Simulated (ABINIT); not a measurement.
**A self-consistent single point of LiMg₃ (P6_3/mmc, 8 atoms in the cell) with ABINIT**

Method: PBEsol, norm-conserving pseudopotentials (PseudoDojo nc-sr-04 PBEsol standard) (plane waves; ABINIT).

Input:

```
# LiMg3, PseudoDojo nc-sr-04 PBEsol standard
pp_dirpath "./"
pseudos "Li.upf, Mg.upf"
acell 11.8505481731 11.8505481731 9.5713683349
rprim
         1.0000000000   -0.0000000011    0.0000000000
        -0.4999999990    0.8660254043    0.0000000000
         0.0000000000    0.0000000000    1.0000000000
natom 8
ntypat 2
znucl 3 12
typat 1 1 2 2 2 2 2 2
xcart
         5.9252740904    3.4209585823    7.1785262512
         0.0000000076    6.8419171778    2.3928420837
         0.0000000038    3.4354976629    7.1785262512
         5.9252740941    6.8273780972    2.3928420837
         8.8753199243    1.7177488216    2.3928420837
        -2.9500458264    8.5451269385    7.1785262512
         2.9500458453    8.5451269320    7.1785262512
         2.9752282526    1.7177488282    2.3928420837
ecut 84 Ry
ixc -116133
occopt 3
tsmear 0.00499791
nband 42
kptopt 1
ngkpt 5 5 5
nshiftk 1
shiftk 0 0 0
nstep 80
tolvrs 1.0e-10
prtwf 0
prtden 0
prtvol 1
enunit 2
```

Output (repeated stretches shortened):

```
 Symmetries : space group P6_3/m m c (#194); Bravais hP (primitive hexag.)

 -outvars: echo values of preprocessed input variables --------
            acell      1.1850548173E+01  1.1850548173E+01  9.5713683349E+00 Bohr
             ecut      4.20000000E+01 Hartree
           enunit           2
              ixc     -116133
         kptrlatt        5    0    0      0    5    0      0    0    5
          kptrlen      4.78568417E+01
            natom           8
            nband          42
            ngfft          72      72      60
             nkpt          15
            nstep          80
             nsym          24
           ntypat           2
           occopt           3
            rprim      1.0000000000E+00 -1.1000000000E-09  0.0000000000E+00
                      -4.9999999900E-01  8.6602540430E-01  0.0000000000E+00
                       0.0000000000E+00  0.0000000000E+00  1.0000000000E+00
          spgroup         194
           tolvrs      1.00000000E-10
           tsmear      4.99791000E-03 Hartree
            typat      1  1  2  2  2  2  2  2
             xred      6.6666666666E-01  3.3333333335E-01  7.5000000000E-01
                       3.3333333332E-01  6.6666666668E-01  2.5000000000E-01
                       1.6737499999E-01  3.3475000001E-01  7.5000000000E-01
                       8.3262500000E-01  6.6525000002E-01  2.5000000000E-01
                       8.3262500000E-01  1.6737500001E-01  2.5000000000E-01
                       1.6737499999E-01  8.3262500002E-01  7.5000000000E-01
                       6.6525000000E-01  8.3262500002E-01  7.5000000000E-01
                       3.3474999998E-01  1.6737500001E-01  2.5000000000E-01
            znucl        3.00000   12.00000

== DATASET  1 ==================================================================

 Real(R)+Recip(G) space primitive vectors, cartesian coordinates (Bohr,Bohr^-1):
 R(1)= 11.8505482 -0.0000000  0.0000000  G(1)=  0.0843843  0.0487193  0.0000000
 R(2)= -5.9252741 10.2628758  0.0000000  G(2)=  0.0000000  0.0974386  0.0000000
 R(3)=  0.0000000  0.0000000  9.5713683  G(3)=  0.0000000  0.0000000  0.1044783
 Unit cell volume ucvol=  1.1640766E+03 bohr^3
 Angles (23,13,12)=  9.00000000E+01  9.00000000E+01  1.20000000E+02 degrees

 getcut: wavevector=  0.0000  0.0000  0.0000  ngfft=  72  72  60
         ecut(hartree)=     42.000   => boxcut(ratio)=   2.08259

12 -116133 1 -1 1944                          pspcod,pspxc,lmax,lloc,mmax
     nproj     2     2

12 -116133 1 -1 1510                          pspcod,pspxc,lmax,lloc,mmax
     nproj     2     2

   3.98026807E+03                                ecore*ucvol(ha*bohr**3)

_setup2: Arith. and geom. avg. npw (full set) are   15134.600   15134.594

--- !BeginCycle
solver: {iscf: 7, nstep: 80, nline: 4, wfoptalg: 0, }
tolerances: {tolvrs: 1.00E-10, }
...

     iter   Etot(hartree)      deltaE(h)  residm     vres2
 ETOT  1  -369.86468561781    -3.699E+02 4.349E-01 2.165E+02
 ETOT  2  -370.15536547196    -2.907E-01 3.575E-03 9.082E+00
 ETOT  3  -370.15661298206    -1.248E-03 5.084E-04 4.802E-01
 ETOT  4  -370.15669526819    -8.229E-05 1.710E-04 7.338E-02
 ETOT  5  -370.15670248396    -7.216E-06 3.989E-04 5.499E-04
 ETOT  6  -370.15670257642    -9.246E-08 2.577E-04 2.317E-06
 ETOT  7  -370.15670257667    -2.522E-10 4.572E-04 1.051E-07
 ETOT  8  -370.15670257670    -2.370E-11 8.456E-05 2.042E-09
 ETOT  9  -370.15670257670     4.547E-13 8.641E-05 5.401E-11

 At SCF step    9       vres2   =  5.40E-11 < tolvrs=  1.00E-10 =>converged.

 Cartesian components of stress tensor (hartree/bohr^3)
  sigma(1 1)= -6.94968981E-06  sigma(3 2)=  0.00000000E+00
  sigma(2 2)= -6.94968958E-06  sigma(3 1)=  0.00000000E+00
  sigma(3 3)=  2.03973202E-05  sigma(2 1)= -1.60292968E-13

 ----iterations are completed or convergence reached----

 reduced coordinates (array xred) for    8 atoms
       0.666666666658      0.333333333350      0.750000000000
       0.333333333325      0.666666666684      0.250000000000
       0.167374999988      0.334750000010      0.750000000000
       0.832624999995      0.665250000024      0.250000000000
       0.832624999995      0.167375000014      0.250000000000
       0.167374999988      0.832625000020      0.750000000000
       0.665249999998      0.832625000020      0.750000000000
       0.334749999985      0.167375000014      0.250000000000
 cartesian forces (eV/Angstrom) at end:
    1      0.00000000000000    -0.00000000000000     0.00000000000000
    2      0.00000000000000    -0.00000000000000     0.00000000000000
    3      0.00000000008218     0.07470765355372     0.00000000000000
    4     -0.00000000008218    -0.07470765355372     0.00000000000000
    5     -0.06469872579098     0.03735382685157     0.00000000000000
    6      0.06469872579098    -0.03735382685157     0.00000000000000
    7     -0.06469872587316    -0.03735382670215    -0.00000000000000
    8      0.06469872587316     0.03735382670215    -0.00000000000000
 frms,max,avg= 3.7353827E-02 7.4707654E-02   0.000E+00  0.000E+00  0.000E+00 e/A
 length scales= 11.850548173100 11.850548173100  9.571368334900 bohr
              =  6.271040002502  6.271040002502  5.064949977849 angstroms
 Fermi (or HOMO) energy (hartree) =   0.11683   Average Vxc (hartree)=  -0.31180
 Eigenvalues (hartree) for nkpt=  15  k points:
 kpt#   1, nband= 42, wtk=  0.00800, kpt=  0.0000  0.0000  0.0000 (reduced coord)
  -2.65969   -2.65960   -2.65960   -2.65959   -2.65955   -2.65955   -1.55913   -1.55913
  -1.44632   -1.44614   -1.44609   -1.44592   -1.44592   -1.44587   -1.44587   -1.44578
  -1.44578   -1.44559   -1.44529   -1.44529   -1.44523   -1.44522   -1.44522   -1.44518
  -1.44518   -1.44513   -0.11530    0.05469    0.05469    0.05745    0.05929    0.05929
   0.07323    0.07572    0.12600    0.23695    0.23695    0.24410    0.24426    0.26456
   0.26460    0.26762
      occupation numbers for kpt#   1
   2.00000    2.00000    2.00000    2.00000    2.00000    2.00000    2.00000    2.00000
   2.00000    2.00000    2.00000    2.00000    2.00000    2.00000    2.00000    2.00000
   2.00000    2.00000    2.00000    2.00000    2.00000    2.00000    2.00000    2.00000
   2.00000    2.00000    2.00000    1.99999    1.99999    1.99999    1.99998    1.99998
   1.99967    1.99946    0.27536    0.00000    0.00000    0.00000    0.00000    0.00000
   0.00000    0.00000
 prteigrs : prtvol=0 or 1, do not print more k-points.

 Fermi (or HOMO) energy (eV) =   3.17902   Average Vxc (eV)=  -8.48448
 Eigenvalues (   eV  ) for nkpt=  15  k points:
 kpt#   1, nband= 42, wtk=  0.00800, kpt=  0.0000  0.0000  0.0000 (reduced coord)
 -72.37392  -72.37133  -72.37133  -72.37117  -72.36997  -72.36997  -42.42614  -42.42597
 -39.35629  -39.35152  -39.35002  -39.34560  -39.34560  -39.34415  -39.34415  -39.34169
 -39.34169  -39.33654  -39.32824  -39.32824  -39.32673  -39.32642  -39.32642  -39.32547
 -39.32547  -39.32400   -3.13756    1.48829    1.48829    1.56333    1.61326    1.61326
   1.99266    2.06057    3.42853    6.44784    6.44784    6.64225    6.64654    7.19896
   7.20021    7.28242
 prteigrs : prtvol=0 or 1, do not print more k-points.

--- !EnergyTerms
comment             : Components of total free energy in Hartree
kinetic             :  2.13634160183816E+02
hartree             :  1.39681067578235E+02
xc                  : -4.99422723499812E+01
Ewald energy        : -1.59326087733147E+02
psp_core            :  3.41924941246807E+00
local_psp           : -3.99864722442946E+02
non_local_psp       : -1.17751849609575E+02
internal            : -3.70150454961131E+02
'-kT*entropy'       : -6.24761556546801E-03
total_energy        : -3.70156702576696E+02
total_energy_eV     : -1.00724761221663E+04
band_energy         : -8.98140688178024E+01
...

-Cartesian components of stress tensor (GPa)         [Pressure= -6.3725E-02 GPa]
- sigma(1 1)= -2.04466899E-01  sigma(3 2)=  0.00000000E+00
- sigma(2 2)= -2.04466892E-01  sigma(3 1)=  0.00000000E+00
- sigma(3 3)=  6.00109778E-01  sigma(2 1)= -4.71598116E-09

 Calculation completed.
```

The run converged in 9 iterations.

The starting cell comes from a database of computed structures (which also holds hypothetical and non-ambient phases and stackings), without a prior relaxation at this level.

Cost on one core of a shared machine: roughly 5 min.
